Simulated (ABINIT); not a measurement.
ABINIT run on NaTl (R3m, 4 atoms in the cell): self-consistent single point.

Method: LDA (PW92), PAW (JTH v2.0 LDA PAW) (plane waves; ABINIT).

The change in words: lattice scaled by 0.98; tsmear: 0.1 eV → 0.05 eV. Reference geometry:
```xyz
4
Lattice="0.0000 3.7506 3.7506 3.7506 0.0000 3.7506 3.7506 3.7506 0.0000" Properties=species:S:1:pos:R:3 pbc="T T T"
Na     3.7794     3.7794     3.7794
Na     5.6259     5.6259     5.6259
Tl     0.0000     0.0000     0.0000
Tl     1.8753     1.8753     1.8753
```

Reference input (self-consistent single point, DFT, LDA (PW92), plane waves, PAW (JTH v2.0 LDA PAW)): pseudos = [Na.LDA_PW-JTH.xml, Tl.LDA_PW-JTH.xml]; ecut = 30 Ha; pawecutdg = 60 Ha; pawxcdev = 0; occopt = 7; tsmear = 0.1 eV; ngkpt = 4 4 4; nshiftk = 1; shiftk = 0 0 0; potentials = JTH v2.0 LDA PAW; nband = 29; kptopt = 1. This run's input differs from it in these lines:

```diff
@@ -3,7 +3,7 @@
 pseudos "Na.LDA_PW-JTH.xml, Tl.LDA_PW-JTH.xml"
-acell 5.3041041322 5.3041041322 5.3041041322 Angstrom
+acell 5.1980225587 5.1980225587 5.1980225587 Angstrom
 rprim
-        -0.0000000000    0.7071067812    0.7071067812
-         0.7071067812   -0.0000000000    0.7071067812
-         0.7071067812    0.7071067812   -0.0000000000
+         0.0000000000    0.7071067812    0.7071067812
+         0.7071067812    0.0000000000    0.7071067812
+         0.7071067812    0.7071067812    0.0000000000
 natom 4
@@ -21,3 +21,3 @@
 occopt 7
-tsmear 0.1 eV
+tsmear 0.05 eV
 nband 29
```

Log, with long lists cut:

```
--- !BeginCycle
solver: {iscf: 17, nstep: 100, nline: 4, wfoptalg: 10, }
tolerances: {tolvrs: 1.00E-10, }
...

     iter   Etot(hartree)      deltaE(h)  residm     nres2
 ETOT  1  -190.85611415990    -1.909E+02 8.097E+00 1.148E+02
 ETOT  2  -199.06584878687    -8.210E+00 4.981E-01 1.099E+02
 ETOT  3  -198.97126851420     9.458E-02 1.148E-01 2.676E+01
 ETOT  4  -198.94440173240     2.687E-02 6.687E-02 6.996E+00
 ETOT  5  -198.93448415239     9.918E-03 4.078E-02 2.138E-01
   [... 17 lines left out ...]
 ETOT 23  -198.93449580073     3.212E-12 1.792E-05 2.301E-09
 ETOT 24  -198.93449580073    -2.160E-12 1.474E-05 2.262E-09
 ETOT 25  -198.93449580073     2.956E-12 1.689E-05 1.701E-10
 ETOT 26  -198.93449580073    -2.444E-12 1.392E-05 9.065E-11
 At SCF step   26       nres2   =  9.07E-11 < tolvrs=  1.00E-10 =>converged.

 Cartesian components of stress tensor (hartree/bohr^3)
  sigma(1 1)=  2.96259610E-06  sigma(3 2)= -1.67071503E-07
  sigma(2 2)=  2.96259610E-06  sigma(3 1)= -1.67071503E-07
  sigma(3 3)=  2.96259610E-06  sigma(2 1)= -1.67071503E-07

 ----iterations are completed or convergence reached----

 reduced coordinates (array xred) for    4 atoms
       0.503848000000      0.503848000000      0.503848000000
       0.750000000000      0.750000000000      0.750000000000
       0.000000000000      0.000000000000      0.000000000000
       0.250000000000      0.250000000000      0.250000000000
 cartesian forces (eV/Angstrom) at end:
    1     -0.04327966877885    -0.04327966877885    -0.04327966877885
   [... lines left out ...]
 Fermi (or HOMO) energy (hartree) =   0.16189   Average Vxc (hartree)=  -0.32958
 Fermi (or HOMO) energy (eV) =   4.40536   Average Vxc (eV)=  -8.96835
   [... lines left out ...]
'-kT*entropy'       : -1.98086371788096E-05
total_energy        : -1.98934495554935E+02
total_energy_eV     : -5.41328292154079E+03
...

-Cartesian components of stress tensor (GPa)         [Pressure= -8.7163E-02 GPa]
- sigma(1 1)=  8.71625717E-02  sigma(3 2)= -4.91541249E-03
- sigma(2 2)=  8.71625717E-02  sigma(3 1)= -4.91541249E-03
- sigma(3 3)=  8.71625717E-02  sigma(2 1)= -4.91541249E-03

 Calculation completed.
```

The run converged in 26 iterations. Against the reference run the free energy falls by 5.1 meV/atom, the pressure goes from -1.61 to -0.09 GPa and the largest force goes from 0.063 to 0.075 eV/Å. The 4 × 4 × 4 k-mesh is coarse for a metal or semimetal and the smearing changed too, so the small energy change can't be put down to the compression alone.

The starting cell comes from a database of computed structures (which also holds hypothetical and non-ambient phases and stackings), without a prior relaxation at this level. Its lattice was rescaled by up to half a per cent. One atom was moved a little off its site on purpose. For this run, on top of that: lattice scaled by 0.98.

Cost on one core of a shared machine: roughly 3 min.
